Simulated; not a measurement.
**A computed series for ZnGeP2: response to strain**

Base system: ZnGeP2 in the chalcopyrite structure (space group I-42d, No. 122; a = 5.500 Å, c = 10.845 Å). Axes: x, y, z lie along a, b, c of the conventional cell.

Strains are applied to the cell and any free atomic positions relax.

All numbers come from PBE/PAW, without spin-orbit coupling.

Candidates:
(a) tensor shear ε_xz = +0.80 %
(b) tensor shear ε_xz = +2.00 %
(c) tensor shear ε_xz = +0.40 %
(d) tensor shear ε_xz = +1.20 %
(e) tensor shear ε_xz = +1.60 %

Notes on the quantities. energy relative to the base: free energy F.

### Question
Order them by energy relative to the base, highest first.

### Answer
(b) tensor shear ε_xz = +2.00 % (+6.4 meV/atom), (e) tensor shear ε_xz = +1.60 % (+4.1 meV/atom), (d) tensor shear ε_xz = +1.20 % (+2.3 meV/atom), (a) tensor shear ε_xz = +0.80 % (+1.0 meV/atom), (c) tensor shear ε_xz = +0.40 % (+0.3 meV/atom)

No phonon test of stability was made.
